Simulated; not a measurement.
CaSe: response to strain

Consider CaSe in the rock salt structure (space group Fm-3m, No. 225; a = 5.958 Å). Axes: x, y, z lie along the cube axes.

Strains are applied to the cell and any free atomic positions relax; under biaxial strain the out-of-plane vector relaxes too.

Method: PBE/PAW, without spin-orbit coupling.

Notes on the quantities. energy relative to the base: free energy F.

```tsv
biaxial strain, plane normal [001], relaxed out of plane (%)	energy relative to the base (meV/atom)
0	0.0
0.5	0.5
1	?
1.5	4.1
2	7.1
2.5	10.9
3	15.4
```

Fit ΔE = Aε² + Bε³ (ε in %) to the rows shown and predict the withheld row.

Least squares on the printed values gives A = 1.92 and B = -0.069 meV/atom (largest residual 0.0 meV/atom); this predicts 1.8 meV/atom, and the run gives 1.8 meV/atom, in agreement.

No phonon test of stability was made.
